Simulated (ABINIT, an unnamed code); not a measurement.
An ABINIT input for a self-consistent single point of LiMg (Cm, 6 atoms in the cell) (DFT, PBEsol, plane waves, norm-conserving pseudopotentials (PseudoDojo nc-sr-04 PBEsol standard)):

```
# LiMg, PseudoDojo nc-sr-04 PBEsol standard
pp_dirpath "./"
pseudos "Li.upf, Mg.upf"
acell 3*1.0 Angstrom
rprim
         5.5039980000   -1.5422700000    0.0000000000
         5.5039980000    1.5422700000   -0.0000000000
        -2.1118480000   -0.0000000000    6.9591630000
natom 6
ntypat 2
znucl 3 12
typat 1 1 1 2 2 2
xcart
         3.6914088776   -0.0000000000    1.9280361092
         6.6382875548   -0.0000000000    2.3287447147
        -0.6884773369   -0.0000000000    4.2340939525
         0.0087878982   -0.0000000000    0.0617277758
         2.2719660010   -0.0000000000    4.5991716434
         5.9452694846   -0.0000000000    6.5658311072
      Angstrom
ecut 42
occopt 3
tsmear 0.136 eV
nband 27
kptopt 1
ngkpt 7 7 3
nshiftk 1
shiftk 0 0 0
nstep 100
tolvrs 1.0e-11
prtwf 0
prtden 0
prtvol 1
```

Q: Translate this input to the unnamed code.

A: One input that does it (others would too):

Unnamed-code input:
```yaml
crystal:
  lattice:
    - [5.50399800, -1.54227000, 0.00000000]
    - [5.50399800, 1.54227000, 0.00000000]
    - [-2.11184800, 0.00000000, 6.95916300]
  atoms:
    - { symbol: Li, position_ang: [3.69140888, -0.00000000, 1.92803611] }
    - { symbol: Li, position_ang: [6.63828755, 0.00000000, 2.32874471] }
    - { symbol: Li, position_ang: [-0.68847734, -0.00000000, 4.23409395] }
    - { symbol: Mg, position_ang: [0.00878790, -0.00000000, 0.06172778] }
    - { symbol: Mg, position_ang: [2.27196600, 0.00000000, 4.59917164] }
    - { symbol: Mg, position_ang: [5.94526948, -0.00000000, 6.56583111] }
kpoints:
  mp_grid: { grid: [7, 7, 3] }
hamiltonian:
  xc: pbesol
  pseudopotentials: { paw: { folder: ./paw }, kind: paw }
scf:
  occupations: { method: fermi_dirac, width: 0.01 Ry }
output:
  forces: true
  eigenvalues: true
  stress: true
```

Basis settings and potentials, where a program has them, do not carry over. This input uses DFT, PBEsol, plane waves, PAW files made with PBE. The width in Ry is rounded to four decimals.

The starting cell comes from a database of computed structures (which also holds hypothetical and non-ambient phases and stackings), without a prior relaxation at this level. For this run, on top of that: lattice scaled by 0.98.
